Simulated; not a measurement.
Start from BeTe in the zinc blende structure (space group F-43m, No. 216).

```yaml
crystal:
  lattice:
    - [0.00000, 2.83176, 2.83176]
    - [2.83176, 0.00000, 2.83176]
    - [2.83176, 2.83176, 0.00000]
  atoms:
    - { symbol: Be, position: [0.00000, 0.00000, 0.00000] }
    - { symbol: Te, position: [0.25000, 0.25000, 0.25000] }
```

Cartesian axes are those of the cell as printed.

Method: PBE, PAW, cutoff 420 eV, no SOC.

Before the change:

Smallest direct gap: 3.64 eV
Volume per atom: 22.71 Å³
Valence-band top at Γ: 0.00, 0.00, 0.00 eV

Perturbation: biaxial strain +2.00 %, plane normal [001], relaxed out of plane (Cartesian); in-plane vectors clamped, the third vector and the atoms free.

**Question.** What happens to the smallest direct gap?

**Answer.** The smallest direct gap decreases by 0.23 eV, from 3.64 eV to 3.41 eV.

**Question.** What does the calculation give for the volume per atom after the change?

**Answer.** The volume per atom grows by 0.557 Å³ (22.71 Å³ → 23.26 Å³).

**Question.** Estimate the effect on the valence-band top at Γ.

**Answer.** The valence-band top at Γ (three highest levels, from the VBM) becomes 0.00, -0.17, -0.17 eV (base: 0.00, 0.00, 0.00 eV).

**Question.** Predict the new energy relative to the base.

**Answer.** The energy grows by 5.7 meV/atom.

With Te present, leaving out spin-orbit coupling can change the band edges. Stability against distortions was not tested.
